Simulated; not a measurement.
Results of PBEsol (plane waves, PAW) for TlI (Cmcm, No. 63).

Settings: plane-wave cutoff 500 eV, 10×10×8 k mesh (along the axes of the cell as run), gaussian smearing 0.02 eV, scalar-relativistic PAW data made under PBE.

Cell (relaxed at this level):

```cif
data_I4Tl4
_chemical_formula_sum 'Tl4 I4'
_space_group_name_H-M_alt 'Cmcm'
_space_group_IT_number 63
_space_group_name_Hall '-C 2c 2'
_cell_length_a 4.58336
_cell_length_b 12.69487
_cell_length_c 5.09016
_cell_angle_alpha 90.000
_cell_angle_beta 90.000
_cell_angle_gamma 90.000
loop_
_atom_site_label
_atom_site_type_symbol
_atom_site_symmetry_multiplicity
_atom_site_Wyckoff_symbol
_atom_site_fract_x
_atom_site_fract_y
_atom_site_fract_z
_atom_site_occupancy
Tl1 Tl 4 c 0.00000 0.39506 0.25000 1
I1 I 4 c 0.00000 0.13617 0.25000 1
```
(The calculation used a cell of 4 atoms; values per cell refer to that cell.)

Give the computed band gap.


- band gap = 1.84 eV (on the SCF k mesh)

Note: the cell comes from a level without a dispersion term, which matters for the spacing of layers, chains or molecules.

Spin–orbit coupling is not included; with these elements it can move the gap by several tenths of an eV or more.

It cost very roughly 8 core-minutes of CPU time.
